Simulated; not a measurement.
Be₅Au (F-43m, No. 216), treated with RPBE (PAW).

Settings: plane-wave cutoff 520 eV, scalar-relativistic PAW data made under PBE.

Computed at the level's own relaxed cell.

Give the computed equilibrium volume per atom and lattice parameter a.


- equilibrium volume per atom: 9.74 Å³/atom
- lattice parameter a: 6.159 Å

Spin–orbit coupling is not included; it can shift volumes and moduli of such heavy elements.

The computed numbers hold no vibrational or temperature effects.

Cost on a shared machine: about 6 core-minutes (a rough figure).

The program is a code for electronic structure.
